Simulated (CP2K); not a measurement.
Troubleshooting CP2K: a failed run on a sheet of FeF2 (3 atoms in the cell). The aim is a self-consistent single point with DFT PBE, GPW, DZVP-MOLOPT-PBE-GTH basis, GTH-PBE potentials (POTENTIAL_UZH).

Cell that was meant: a = 2.9470 Å, b = 2.9470 Å, c = 16.3960 Å, α = 90.00°, β = 90.00°, γ = 120.00°.

Part of the input:

```
    BASIS_SET_FILE_NAME BASIS_MOLOPT_UZH
    POTENTIAL_FILE_NAME POTENTIAL_UZH
    UKS T
    MULTIPLICITY 6
    &QS
      METHOD GPW
      EPS_DEFAULT 1E-10
```

Output, abridged:

```
 GLOBAL| Method name                                                        CP2K
 GLOBAL| Project name                                                       calc
 GLOBAL| Run type                                                   ENERGY_FORCE

 CELL| Volume [angstrom^3]:                                           123.316348
 CELL| Vector a [angstrom]:       2.947     0.000     0.000   |a| =     2.946968
 CELL| Vector b [angstrom]:      -1.473     2.552     0.000   |b| =     2.946968
 CELL| Vector c [angstrom]:       0.000     0.000    16.396   |c| =    16.396049
 CELL| Angle (b,c), alpha [degree]:                                    90.000000
 CELL| Angle (a,c), beta  [degree]:                                    90.000000
 CELL| Angle (a,b), gamma [degree]:                                   120.000001
 CELL| Numerically orthorhombic:                                              NO
 CELL| Periodicity                                                           XYZ

 *******************************************************************************
 *   ___                                                                       *
 *  /   \                                                                      *
 * [ABORT]                                                                     *
 *  \___/                LSD: try to use a different multiplicity              *
 *    |                                                                        *
 *  O/|                                                                        *
 * /| |                                                                        *
 * / \                                                   qs_environment.F:2087 *
 *******************************************************************************

 ===== Routine Calling Stack =====

            2 qs_init_subsys
            1 CP2K
Abort(1) on node 0 (rank 0 in comm 0): application called MPI_Abort(MPI_COMM_WORLD, 1) - process 0
```

Question: Read the log: what does the program object to, and what is the fix?

Answer: The fault is a multiplicity that does not fit the electron count. An even count needs an odd multiplicity and the reverse. Here there are 30 valence electrons, and CP2K refuses the even multiplicity although smearing is on. To fix it, correct the multiplicity. The program stopped before any SCF iteration.

The sound input it was made from differs as follows (other fixes are possible):
```diff
-    MULTIPLICITY 6
+    MULTIPLICITY 5
```

With that input, the run converged in 23 iterations: free energy E − TS -4683.4068 eV; Fermi level (on the code's own zero) -2.60 eV; pressure averaged over the cell with its vacuum 1.02 GPa; largest force (vector length) 0.461 eV/Å; size of the cell's spin moment 4.00 μB (DFT PBE, GPW, DZVP-MOLOPT-PBE-GTH basis, GTH-PBE potentials (POTENTIAL_UZH)).

On the sound input: the starting cell was generated: these elements placed on a structure prototype, without a prior relaxation; it need not be a known phase or ordering of this composition. With one magnetic atom in the cell only a parallel order is possible. Values carry the incompleteness of an atom-centred basis. Without a gap this mesh is coarse (it stands for a supercell whose shortest in-plane vector is 12 Å).
